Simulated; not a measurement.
NaH (rock salt), cell Na32H32, at 150 K and a fixed volume of 14.53 Å³/atom (total pressure -0.1 GPa in the classical run, on this k-sampling). All values below come from PBE (plane waves, PAW). k-points: Γ only. The nuclei were sampled twice by Langevin dynamics: as classical particles (3.0 ps), and as quantum particles by path-integral MD with a ring of 10 beads (0.8 ps). The classical run's thermal shifts were scaled from its mean of 148 K to the target. k_BT = 12.9 meV.

With classical nuclei:

- kinetic energy of the nuclei (meV/atom) = 19
- potential energy above the static lattice (meV/atom) = 19
- pressure above the static lattice's (GPa) = 0.54 ± 0.01
- U_iso of H (mean-square displacement along one axis) = 0.0094 Å²
- U_iso of Na (mean-square displacement along one axis) = 0.0080 Å²
- H-Na bond: mean and spread (Å) = 2.447, 0.124
- shift of the gap at the cell's Γ point from the static lattice (meV) = -180

What do these quantities become with quantum nuclei?


| Quantity | Result |
|---|---|
| kinetic energy of the nuclei (meV/atom) | 43 |
| potential energy above the static lattice (meV/atom) | 42 |
| pressure above the static lattice's (GPa) | 1.11 |
| U_iso of H (mean-square displacement along one axis) | 0.026 Å² |
| U_iso of Na (mean-square displacement along one axis) | 0.0090 Å² |
| H-Na bond: mean and spread (Å) | 2.454, 0.180 |
| shift of the gap at the cell's Γ point from the static lattice (meV) | -390 |
